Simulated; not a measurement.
Start of a relaxation of ZnGe(P,As)2 alloy cell ZnAsGeP (chalcopyrite start), prepared with a machine-learned potential:

```
CELL_PARAMETERS angstrom
      5.63818     0.00000     0.00000
      0.00000     5.63818     0.00000
      0.00000     0.00000    11.12573
ATOMIC_POSITIONS crystal
  Zn 0.00000 0.00000 0.98596
  Zn 0.50000 0.50000 0.51404
  Zn 0.00000 0.50000 0.25000
  Zn 0.50000 0.00000 0.75000
  Ge 0.00000 0.00000 0.51429
  Ge 0.50000 0.50000 0.98571
  Ge 0.50000 0.00000 0.25000
  Ge 0.00000 0.50000 0.75000
  P  0.24492 0.25009 0.63306
  As 0.75085 0.74836 0.11769
  P  0.75009 0.25508 0.86694
  As 0.24836 0.74915 0.38231
  As 0.24915 0.25164 0.11769
  P  0.75508 0.74991 0.63306
  As 0.75164 0.25085 0.38231
  P  0.24991 0.74492 0.86694
```

Computed with PBE (plane waves to 420 eV, PAW). No spin–orbit coupling. Its k-point mesh 4×4×2, Fermi–Dirac width 0.01 eV.

Held fixed: nothing of the cell; free forces relaxed under 0.03 eV/Å.

### Question
What does it relax into, and how much energy is released?

### Answer
The energy falls by 0.047 eV, and the end has space group P-4, which the start had and the run cannot lower.

```
CELL_PARAMETERS angstrom
      5.61893     0.00000     0.00000
      0.00000     5.61893     0.00000
      0.00000     0.00000    11.10829
ATOMIC_POSITIONS crystal
  Zn 0.00000 0.00000 0.98479
  Zn 0.50000 0.50000 0.51521
  Zn 0.00000 0.50000 0.25000
  Zn 0.50000 0.00000 0.75000
  Ge 0.00000 0.00000 0.50728
  Ge 0.50000 0.50000 0.99272
  Ge 0.50000 0.00000 0.25000
  Ge 0.00000 0.50000 0.75000
  P  0.24279 0.24788 0.63014
  As 0.75386 0.75275 0.11981
  P  0.74788 0.25721 0.86986
  As 0.25275 0.74614 0.38019
  As 0.24614 0.24725 0.11981
  P  0.75721 0.75212 0.63014
  As 0.74725 0.25386 0.38019
  P  0.25212 0.74279 0.86986
```
